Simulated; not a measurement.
The reference is InSb in the zinc blende structure (space group F-43m, No. 216; a = 6.519 Å). Axes: x, y, z lie along the cube axes.

Structures relaxed with PBEsol, no spin-orbit coupling.

Base:

Simulated powder pattern, Cu Kα1, λ = 1.54056 Å (kinematic, ideal powder, no thermal factors, no anomalous dispersion; the 10 strongest lines at most, above 2 %, up to 2θ = 90°):

```
2θ (°)  I/Imax (%)    hkl
------  ----------  -----
23.62          100  (111)
39.05           80  (220)
46.14           49  (311)
56.41           13  (400)
62.00           20  (331)
70.74           27  (422)
75.75           15  (511)
83.89          8.4  (440)
88.70           15  (531)
```

It is then changed as follows: the symmetric strain tensor [0.0006 0.0030 0.0028; 0.0030 0.0176 0.0189; 0.0028 0.0189 0.0048], atoms relaxed at fixed cell.

Task: Predict the new powder pattern.

Result: 
Simulated powder pattern, Cu Kα1, λ = 1.54056 Å (kinematic, ideal powder, no thermal factors, no anomalous dispersion; the 10 strongest lines at most, above 2 %, up to 2θ = 90°):

```
2θ (°)  I/Imax (%)
------  ----------
23.06           49
23.24           49
23.74          100
37.87           28
38.58           27
38.81           26
38.84           26
39.06           26
39.37           25
46.19           14
```

Lines that coincide are shown as one. The space group is now P1 (No. 1).

Stability against distortions was not tested. All final runs are without spin polarisation.
